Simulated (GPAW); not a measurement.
**A series of runs on MnFeSeS (R3m, 4 atoms in the cell)**

```cif
data_FeMnSSe
_chemical_formula_sum 'Mn1 Fe1 Se1 S1'
_space_group_name_H-M_alt 'P 1'
_space_group_IT_number 1
_cell_length_a 5.80432
_cell_length_b 5.80432
_cell_length_c 5.80432
_cell_angle_alpha 34.568
_cell_angle_beta 34.568
_cell_angle_gamma 34.568
loop_
_space_group_symop_operation_xyz
  'x, y, z'
loop_
_atom_site_label
_atom_site_type_symbol
_atom_site_fract_x
_atom_site_fract_y
_atom_site_fract_z
_atom_site_occupancy
Mn1 Mn 0.47052 0.47052 0.47052 1
Fe1 Fe 0.02896 0.02896 0.02896 1
Se1 Se 0.24944 0.24944 0.24944 1
S1 S 0.75107 0.75107 0.75107 1
```
Moments meant for the start (each program seeds them in its own way; μB, in the order of the atoms Mn Fe Se S): 4.0 4.0 0.0 0.0.

Base run A: GPAW with LDA (Perdew-Wang 92), GPAW PAW datasets LDA (gpaw-data 1.0.1), self-consistent single point.

Its settings: spinpol = true; mode = pw; ecut = 850 eV; xc = LDA; kpts = 5 5 5; mesh shift (steps) = 0 0 0; occupations.name = fermi-dirac; occupations.width = 0.05 eV; nbands = -10; convergence.density = 1e-05 e/electron; convergence.energy = 1e-05 eV/electron; symmetry.symmorphic = false; symmetry.tolerance = 0.0005; maxiter = 100.

The starting cell comes from a database of computed structures (which also holds hypothetical and non-ambient phases and stackings), without a prior relaxation at this level. The magnetic order is the one reached from the typed start; others were not searched systematically. The runs do not all share one magnetic state: the net moment more than doubles between B and E, so the changes in pressure and force from A to E and beyond include a change of magnetic state as well as the direct effect of U. From A to B the net moment hardly changes, but pressure and force jump far more than in any 1 eV step from E to I. The site moments may have changed there too, which a net moment can hide, so that jump should not be read as the direct effect of U alone. In the base run, with a pressure of about -9 GPa the cell is away from its equilibrium volume at this level. Without a gap this mesh is coarse (it stands for a supercell whose shortest vector is 17 Å).

A dash stands where there is no value to compare (another energy zero or no entropy term, no result, no spin, no clean gap, or a mesh too coarse for one). 

Runs:
- B: setups: default → {Mn: :d,1.0} [LDA (Perdew-Wang 92)+U]
- C: setups: default → {Mn: :d,2.0} [LDA (Perdew-Wang 92)+U]
- D: setups: default → {Mn: :d,3.0} [LDA (Perdew-Wang 92)+U]
- E: setups: default → {Mn: :d,4.0} [LDA (Perdew-Wang 92)+U]
- F: setups: default → {Mn: :d,5.0} [LDA (Perdew-Wang 92)+U]
- G: setups: default → {Mn: :d,6.0} [LDA (Perdew-Wang 92)+U]
- H: setups: default → {Mn: :d,7.0} [LDA (Perdew-Wang 92)+U]
- I: setups: default → {Mn: :d,8.0} [LDA (Perdew-Wang 92)+U]

| run | pressure (GPa) | largest force (eV/Å) | size of the net moment (μB/atom) | ending |
|---|---|---|---|---|
| A | -8.97 | 0.220 | 0.48 | converged |
| B | -1.86 | 2.021 | 0.53 | converged |
| C | – | – | – | not converged |
| D | – | – | – | not converged |
| E | 12.95 | 3.643 | 1.24 | converged |
| F | 15.26 | 3.871 | 1.26 | converged |
| G | 17.16 | 4.077 | 1.26 | converged |
| H | 18.85 | 4.263 | 1.26 | converged |
| I | 20.37 | 4.434 | 1.26 | converged |

Run E against A: The pressure goes from -8.97 to 12.95 GPa, the largest force goes from 0.220 to 3.643 eV/Å and the size of the net moment goes from 0.48 to 1.24 μB/atom.

Run I against A: The pressure goes from -8.97 to 20.37 GPa, the largest force goes from 0.220 to 4.434 eV/Å and the size of the net moment goes from 0.48 to 1.26 μB/atom.

Run B against A: The pressure goes from -8.97 to -1.86 GPa, the largest force goes from 0.220 to 2.021 eV/Å and the size of the net moment goes from 0.48 to 0.53 μB/atom.
